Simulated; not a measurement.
```xyz
20
Lattice="6.4115 0.0000 0.0000 -3.2058 5.5526 0.0000 0.0000 0.0000 26.2500" Properties=species:S:1:pos:R:3 pbc="T T T"
B      0.0000     1.8512     8.9119
B     -1.6026     4.6269     8.9119
B      3.2058     1.8509     8.9183
B      1.6026     4.6270     8.9119
P      1.6024     0.9252     8.9288
P      0.0000     3.7017     8.8932
P      4.8091     0.9252     8.9288
P      3.2058     3.7023     8.9288
Se     0.0000     0.0000    12.4585
Se     0.0000     3.7017    12.4861
Se     3.2058     1.8509    12.4753
Ga    -2.1436     3.7064    13.6848
Ga     1.0677     1.8430    13.6848
Ga     1.0759     5.5557    13.6848
Ga    -2.1415     3.7047    16.1258
Ga     1.0682     1.8456    16.1258
Ga     1.0733     5.5549    16.1258
Se     0.0000     0.0000    17.3463
Se     0.0000     3.7017    17.3309
Se     3.2058     1.8509    17.3374
```

Calculation: PBE+D3(BJ) (plane waves to 420 eV, PAW). No spin–orbit coupling; PBE gaps are too small against experiment. Its k-point mesh 6×6×1, Fermi–Dirac width 0.01 eV. A dipole correction is on.

Task: Name the layers and their stacking, and give its binding, gap and band alignment.

Result: GaSe (√3×√3) on BP-ML (2×2), twisted by 150.0° (BP-ML is planar boron phosphide; BP-ML a predicted or substrate-bound sheet, here free; layers strained to one cell).
* **step of the vacuum level across the stack (top less bottom)**: +0.11 eV
* **in-plane strain of GaSe against the same sheet relaxed alone**: -1.8 %
* **interaction energy of the frozen layers**: -16.9 meV/Å²
* **interaction energy without the D3 term at this geometry**: +3.2 meV/Å²
* **PBE gap over the mesh and listed points off it**: 0.86 eV
* **valence and conduction edges under the vacuum level of the lower face**: 5.15 and 4.29 eV
* **valence and conduction offsets, upper less lower, from the shift of the potential inside the sheets**: -0.67 and +0.91 eV
* **pair of offsets from the separate layers' vacuum levels**: -0.81 and +0.77 eV
* **alignment**: type I (straddling)
